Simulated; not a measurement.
The starting structures come from a database of crystals and need not be the phases stable at ambient conditions.

By PBEsol, the system below comes out a metal.

The ballistic (Sharvin) conductance counts the channels at the Fermi level: G/A = (e²/h) × channels of both spins per area.

Data:

```
PdTi
1.0
    2.71959     0.00000     0.00000
    0.00000     4.47904     0.00000
    0.00000     0.00000     4.87578
Ti Pd
2 2
Direct
  0.00000   0.25000   0.70248
  0.00000   0.75000   0.29752
  0.50000   0.25000   0.18660
  0.50000   0.75000   0.81340
```

Space group of this cell: Pmma. The cell is strained (lengths across the current scaled by 0.98, ions clamped); by PBEsol its mean pressure is 3.3 GPa.

The current flows along the normal of the first two printed cell vectors. No spin-orbit coupling; the value is a mean over 0.1 eV about the Fermi level.

Problem. Compute, with PBEsol run with an electronic-structure code, the ballistic conductance per area.

Solution. 0.80 × 10¹⁵ S/m² for both spins.
